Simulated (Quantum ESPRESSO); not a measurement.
Troubleshooting Quantum ESPRESSO: a failed run on NaPt2 (Fd-3m, 6 atoms in the cell). The aim is a self-consistent single point with DFT, PBEsol, plane waves, GBRV 1.5 ultrasoft (PBESOL) pseudopotentials.

Input as run:

```fortran
&control
 calculation = 'scf'
 prefix = 'napt2'
 outdir = './tmp'
 pseudo_dir = './'
 tprnfor = .true.
 tstress = .true.
/
&system
 ibrav = 0
 nat = 6
 ntyp = 2
 ecutwfc = 40
 ecutrho = 320
 occupations = 'smearing'
 smearing = 'fd'
 degauss = 0.0099958
/
&electrons
 conv_thr = 1.0d-9
 mixing_beta = 0.7
/
ATOMIC_SPECIES
Pt   195.0840  pt_pbesol_v1.4.uspp.F.UPF
Na    22.9898  na_pbesol_v1.5.uspp.F.UPF
ATOMIC_POSITIONS angstrom
Pt    0.9352509537    0.9352509537    0.9352509537
Pt    0.9352509537    2.8057508813    2.8057508813
Pt    2.8057508813    2.8057508813    0.9352509537
Pt    2.8057508813    0.9352509537    2.8057508813
Na    5.6115017627    5.6115017627    5.6115017627
Na    3.7409998554    3.7409998554    3.7409998554
K_POINTS automatic
5 5 5  1 1 1
CELL_PARAMETERS bohr
   0.0000000000     3.7410001021     3.7410001021
   3.7410001021     0.0000000000     3.7410001021
   3.7410001021     3.7410001021     0.0000000000
```

Output (repeated stretches shortened):

```
     Message from routine setup:
     using ibrav=0 with symmetry is DISCOURAGED, use correct ibrav instead
     G-vector sticks info
     --------------------
     sticks:   dense  smooth     PW     G-vecs:    dense   smooth      PW
     Sum         613     313    109                10081     3527     725

     bravais-lattice index     =            0
   [... lines left out ...]

     ./na_pbesol_v1.5.uspp.F.UPF
     Pseudo is Ultrasoft, Zval =  9.0
     Using radial grid of  819 points,  5 beta functions with:
     Q(r) pseudized with  8 coefficients,  rinner =    1.250   1.250   1.250
                                                       1.250   1.250

     atomic species   valence    mass     pseudopotential
     Pt               16.00   195.08400     Pt( 1.00)
     Na                9.00    22.98980     Na( 1.00)

      6 Sym. Ops. (no inversion) found

   Cartesian axes

     site n.     atom                  positions (alat units)
         1        Pt     tau(   1) = (   0.3340599   0.3340599   0.3340599  )
         2        Pt     tau(   2) = (   0.3340599   1.0021789   1.0021789  )
         3        Pt     tau(   3) = (   1.0021789   1.0021789   0.3340599  )
         4        Pt     tau(   4) = (   1.0021789   0.3340599   1.0021789  )
         5        Na     tau(   5) = (   2.0043578   2.0043578   2.0043578  )
         6        Na     tau(   6) = (   1.3362381   1.3362381   1.3362381  )

     number of k points=    58  Fermi-Dirac smearing, width (Ry)=  0.0100
                       cart. coord. in units 2pi/alat
        k(    1) = (   0.0707107   0.0707107   0.0707107), wk =   0.0080000
        k(    2) = (   0.2121320   0.2121320  -0.0707107), wk =   0.0240000
        k(    3) = (  -0.3535534  -0.3535534   0.4949747), wk =   0.0240000
   [... 55 lines left out ...]

     Dense  grid:    10081 G-vectors     FFT dimensions: (  32,  32,  32)

     Smooth grid:     3527 G-vectors     FFT dimensions: (  24,  24,  24)

     Initial potential from superposition of free atoms

     starting charge      79.9871, renormalised to      82.0000

     negative rho (up, down):  4.924E-01 0.000E+00

 %%%%%%%%%%%%%%%%%%%%%%%%%%%%%%%%%%%%%%%%%%%%%%%%%%%%%%%%%%%%%%%%%%%%%%%%%%%%%%
     Error in routine cdiaghg (92):
     S matrix not positive definite
 %%%%%%%%%%%%%%%%%%%%%%%%%%%%%%%%%%%%%%%%%%%%%%%%%%%%%%%%%%%%%%%%%%%%%%%%%%%%%%

     stopping ...
```

Question: From the messages shown, name the fault and mend the input.

Answer: The fault is this: cell lengths typed in angstrom where bohr is read; here the program stops on it instead of giving results. To fix it, give the lengths in the unit that the key or card expects. The program stopped before any SCF iteration.

An input that runs soundly differs in these lines (not the only fix; some lines may just follow from the change or write a value another way):
```diff
- ibrav = 0
+ ibrav = 2
+ celldm(1) = 14.1389308645
-CELL_PARAMETERS bohr
-   0.0000000000     3.7410001021     3.7410001021
-   3.7410001021     0.0000000000     3.7410001021
-   3.7410001021     3.7410001021     0.0000000000
```

With that input, the run converged in 9 iterations: free energy E − TS -14050.1691 eV; Fermi level (on the code's own zero) 13.58 eV; pressure -0.74 GPa (DFT, PBEsol, plane waves, GBRV 1.5 ultrasoft (PBESOL) pseudopotentials).

On the sound input: the starting cell comes from a database of published, mostly measured structures (it also holds non-ambient and calculated ones), without a prior relaxation at this level. Spin polarisation is off.
